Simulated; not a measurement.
An input (r2SCAN, PAW, 500 eV (spin-orbit coupling left out), earlier PAW set):

Input:
```yaml
crystal:
  lattice:
    - [3.0565209152, 0, 0]
    - [-1.5282604576, 2.6470247598, 0]
    - [0, 0, 6.6664274215]
  atoms:
    - { symbol: Ge, position: [0.3333333333, 0.6666666667, 0.9988744913] }
    - { symbol: Ge, position: [0.6666666667, 0.3333333333, 0.4988744913] }
    - { symbol: N, position: [0.3333333333, 0.6666666667, 0.3759255087] }
    - { symbol: N, position: [0.6666666667, 0.3333333333, 0.8759255087] }
basis: { ecutwfc: 500, ecutrho_ratio: 4, xc_grid: 4, fft_grid_basis: typed }
kpoints: { mp_grid: { grid: [17, 17, 7] } }
hamiltonian:
  xc: r2scan
  dispersion: none
  pseudopotentials: { paw: { folder: ./paw }, kind: paw }
scf: { occupations: { method: fermi_dirac, width: 0.05 }, convergence: { dr2_threshold: 0.0000000004 } }
output: { forces: true, stress: true }
checkpoint: { write: state.ck, write_every: 1000 }
```

### Question
Which symmetry and how many k-points will the program report, and about how many plane waves at Γ?

### Answer
Space group P63mc (ITA 186) with 12 operations, k-points 132 of 2023, and 1405 plane waves at Γ.

Stability against distortions was not tested. The final runs are not spin-polarised. The cell was made from GaN by this change: Ga → Ge; the result is a hypothetical phase, not in the database extracts checked. GeN changed shape or symmetry markedly on relaxing and may have left the parent's structure type.
